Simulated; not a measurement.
Ir, response to strain

Start from Ir in the fcc (Cu type) structure (space group Fm-3m, No. 225; a = 3.845 Å; relaxed with 0.1 eV smearing).

Strains are applied to the cell and any free atomic positions relax.

The values are results of r2SCAN, PAW, 500 eV (no spin-orbit coupling), not measurements.

Candidates:
(a) isotropic strain +2.00 %
(b) isotropic strain +3.00 %
(c) isotropic strain +1.50 %
(d) isotropic strain +2.50 %
(e) isotropic strain +0.50 %

Notes on the quantities. energy relative to the base: free energy F.

**Question.** Order them by energy relative to the base, highest first.

**Answer.** (b) isotropic strain +3.00 % (+120 meV/atom), (d) isotropic strain +2.50 % (+85 meV/atom), (a) isotropic strain +2.00 % (+55 meV/atom), (c) isotropic strain +1.50 % (+32 meV/atom), (e) isotropic strain +0.50 % (+3.7 meV/atom)

Stability against distortions was not tested. The final runs are not spin-polarised.
